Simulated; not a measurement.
## K: response to strain

Base system: K in the bcc (W type) structure (space group Im-3m, No. 229; relaxed with 0.05 eV smearing). The strained cells were run with 0.1 eV smearing, at which this base cell is still under about 0.01 GPa of pressure. K is so soft that this shifts the out-of-plane strains upwards, which matters most for small strains.

```
CELL_PARAMETERS angstrom
     -2.60731     2.60731     2.60731
      2.60731    -2.60731     2.60731
      2.60731     2.60731    -2.60731
ATOMIC_POSITIONS crystal
  K  0.00000 0.00000 0.00000
```

Cartesian axes are those of the cell as printed.

Strains are applied to the cell and any free atomic positions relax; under biaxial strain the out-of-plane vector relaxes too.

The values are results of plane-wave PAW DFT at the PBEsol level (unnamed code 420 eV), no spin-orbit coupling, not measurements.

Candidates:
(a) biaxial strain +0.50 %, plane normal [001], relaxed out of plane
(b) biaxial strain +2.00 %, plane normal [001], relaxed out of plane
(c) biaxial strain +2.50 %, plane normal [001], relaxed out of plane
(d) biaxial strain −2.50 %, plane normal [001], relaxed out of plane

Question: Order them by out-of-plane strain, highest first.

Answer: (d) biaxial strain −2.50 %, plane normal [001], relaxed out of plane (+5.04 %), (a) biaxial strain +0.50 %, plane normal [001], relaxed out of plane (-0.59 %), (b) biaxial strain +2.00 %, plane normal [001], relaxed out of plane (-2.77 %), (c) biaxial strain +2.50 %, plane normal [001], relaxed out of plane (-3.41 %)

No phonon test of stability was made.
